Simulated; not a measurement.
Consider PbTiO$_{3}$ (space group P4mm, No. 99).

```
CELL_PARAMETERS angstrom
      3.86044     0.00000     0.00000
      0.00000     3.86044     0.00000
      0.00000     0.00000     4.26010
ATOMIC_POSITIONS crystal
  Ti 0.50000 0.50000 0.46587
  Pb 0.00000 0.00000 0.00599
  O  0.50000 0.50000 0.87936
  O  0.50000 0.00000 0.37739
  O  0.00000 0.50000 0.37739
```

Levels (PAW): PBEsol (420 eV, no SOC); HSE06 (420 eV, no spin-orbit coupling).

Its gap is 1.70 eV with PBEsol and 2.93 eV with HSE06.

The change: a hydrostatic pressure of 45 GPa.

With PBEsol the gap becomes 1.18 eV.

Problem. If the HSE06 correction stayed the same, what would the HSE06 gap be, and what does the HSE06 run give?

Solution. A rigid correction of +1.23 eV gives 2.41 eV. The HSE06 run gives 2.30 eV, so the correction itself changes by -0.11 eV.

Single points use the geometry relaxed with PBEsol. HSE06 was sampled on its mesh, a few special points and the semilocal edge points, so its gap is an upper bound. Spin-orbit coupling, missing from the scalar runs, can matter with Pb. Load acts through the strain it causes; cell and atoms are relaxed under it. Stability against distortions was not tested. No other phases were tried under pressure. All final runs are without spin polarisation.
